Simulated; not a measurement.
Starting structure for Sn on the 1x1 (111) surface of fcc Au (the real clean face reconstructs), one in a 2x2 cell, started at the site 'bridge Au-Au (span 2.9 Å)'.

```
CELL_PARAMETERS angstrom
      5.87918     0.00000     0.00000
     -2.93959     5.09152     0.00000
      0.00000     0.00000    26.50000
ATOMIC_POSITIONS crystal
  Au 0.16667 0.33333 0.36414
  Au 0.16667 0.83333 0.36414
  Au 0.66667 0.33333 0.36414
  Au 0.66667 0.83333 0.36414
  Au 0.33333 0.16667 0.45529
  Au 0.33333 0.66667 0.45529
  Au 0.83333 0.16667 0.45529
  Au 0.83333 0.66667 0.45529
  Au 0.00000 0.00000 0.54471
  Au 0.00000 0.50000 0.54471
  Au 0.50000 0.00000 0.54471
  Au 0.50000 0.50000 0.54471
  Au 0.16667 0.33333 0.63586
  Au 0.16667 0.83333 0.63586
  Au 0.66667 0.33333 0.63586
  Au 0.66667 0.83333 0.63586
  Sn 0.16667 0.08333 0.72718
```

Computed with PBE (plane waves to 420 eV, PAW).

Set-up: 17 atoms, 7.2 Å thick at the start under the adsorbate (thin: gaps and levels are the slab's own); mesh 6x6x1; 0.1 eV smearing; dipole correction on; 8 atoms held, the rest relaxed; start symmetry kept, larger cells not searched; spin-polarised, no spin-orbit, no U, no dispersion correction. Held atoms (counted from 1): 1, 2, 3, 4, 5, 6, 7, 8.

Which atoms move most when this structure relaxes, how far, and what energy is gained?

the energy falls by 0.40 eV. The run ends with a moment of 0.0 μB a cell. At the end it is bonded to 3 Au. In PBE it is, or lies within 0.03 eV of, the lowest of the starts that converged. Moves over a fifth of the largest (Å, atoms counted from 1):

```csv
atom,Δx,Δy,Δz
Sn17,0.74,0.43,-0.28
```

Path of the relaxation:

```json
[
 {"step": "1", "E − E_final (eV)": "0.398", "largest force component (eV/Å)": "1.416"},
 {"step": "2", "E − E_final (eV)": "0.156", "largest force component (eV/Å)": "0.199"},
 {"step": "3", "E − E_final (eV)": "0.107", "largest force component (eV/Å)": "0.303"},
 {"step": "4", "E − E_final (eV)": "0.070", "largest force component (eV/Å)": "0.130"},
 {"step": "6", "E − E_final (eV)": "0.010", "largest force component (eV/Å)": "0.069"},
 {"step": "7", "E − E_final (eV)": "0.000", "largest force component (eV/Å)": "0.009"},
 {"step": "8", "E − E_final (eV)": "0.000", "largest force component (eV/Å)": "0.009"},
 {"step": "9", "E − E_final (eV)": "0.000", "largest force component (eV/Å)": "0.015"}
]
```
